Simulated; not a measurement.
**Point defect B on the Ag site in fcc Ag**

The numbers are results of PBE, PAW (plane waves to 420 eV), not measurements. Cell and caveats: 32-site cell; 6×6×6 shifted k-points; start: the Ag site; energies good to tenths of an eV; the relaxation kept the symmetry of the starting site.

Neighbours after relaxation, in Å: of the B atom: Ag 2.87, Ag 2.87, Ag 2.87, Ag 2.87, Ag 2.87, Ag 2.87, Ag 2.87, Ag 2.87 (the shell may go on).

Formation energies E_f are those of the neutral cell. Chemical conditions: host crystal and elements as references (Δμ(Ag) = 0.00 eV, Δμ(B) = 0.00 eV; B taken from its element, since no compound that bounds it was computed at this level; only phases computed here count, gases as isolated molecules at 0 K). Reference phases: Ag: fcc Ag, B: alpha boron.

```
charge         moment (μB)  point group  largest move off a lattice site (Å)  E_f, host crystal and elements as references (eV)
------  ------------------  -----------  -----------------------------------  -------------------------------------------------
0       not spin-polarised           Oh                                 0.07                                               3.51
```

Point groups are those of the whole cell at tolerances of 0.03 and 0.1 Å ("near" where only the looser one holds); none is given for unsettled states.

All states together cost roughly 5 core-minutes.
